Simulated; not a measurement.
A (0001) superlattice of 6 layers of ZnSe and 6 of CdSe (both in the wurtzite type), in-plane lattice that of CdSe strained by +3 %; the cell holds Zn6Se12Cd6 (ZnSe held in this type, which need not be the stable form). The layers are 18.8 Å (ZnSe) and 20.9 Å (CdSe) thick, and the averaged potential energy of an electron has a slope of -2.6 MV/cm × e in ZnSe.

Calculation: PBE (plane waves to 420 eV, PAW). Spin–orbit coupling is left out. Its k-point mesh 6×6×1, Fermi–Dirac width 0.01 eV.

Task: What slope does periodicity ask of CdSe, and what drop builds up across ZnSe?

Result: The potential must return over a period, so the slope in CdSe is −(-2.6) × 18.8 / 20.9 = +2.3 MV/cm × e if the steps at the two interfaces cancel; the supercell shows +2.5. The drop across ZnSe is 0.49 eV.
